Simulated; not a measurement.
## Computed paths: interstitial Li in orthorhombic CsPbCl3, charge state +1

Consider interstitial Li in orthorhombic CsPbCl3, charge state +1. Calculation: PBE, PAW (plane waves to 420 eV).

80-site cell at the relaxed PBE lattice, the Γ point alone, smearing 0.01 eV, spin-restricted, no finite-size correction. No zero-point or tunnelling terms. Spin-orbit coupling is left out. The charge state is imposed; whether it is stable for some Fermi level was not computed. Sites that were not tried may lie lower.

Barriers: single points on a 2×2×2 k-point mesh shifted by half a step at the bands' geometries (they differ from the bands' own by up to 0.07 eV, and are uncertain by about as much).

```
Route                                         Start site over the lowest site run (eV)  Hop (Å)  Forward barrier (eV)  Backward barrier (eV)                 Neighbours at the start                Neighbours at the saddle  Saddle order  Forward, on the band's own sampling (eV)
--------------------------------------------  ----------------------------------------  -------  --------------------  ---------------------  --------------------------------------  --------------------------------------  ------------  ----------------------------------------
several atoms move together, Li the farthest                                      0.09     2.84                  0.34                   0.34  2 Cl at 2.36, Cl at 2.41, Cl at 2.42 Å  2 Cl at 2.37, Cl at 2.67, Cl at 2.68 Å   first order                                      0.27
```

Paths come from nudged elastic bands with a climbing image.   A further band (several atoms move together, Li the farthest (a rearrangement that moves the defect's centre by under 1 Å), 1.62 Å) gave 0.16 eV forward on its own sampling, 0.16 eV above the lowest site run, but it passes through another well, so it is not taken as a result. A further band (several atoms move together, Li the farthest, 2.57 Å) gave 0.14 eV forward on its own sampling, 0.14 eV above the lowest site run, but the program flagged its barrier as in doubt, so it is not taken as a result.
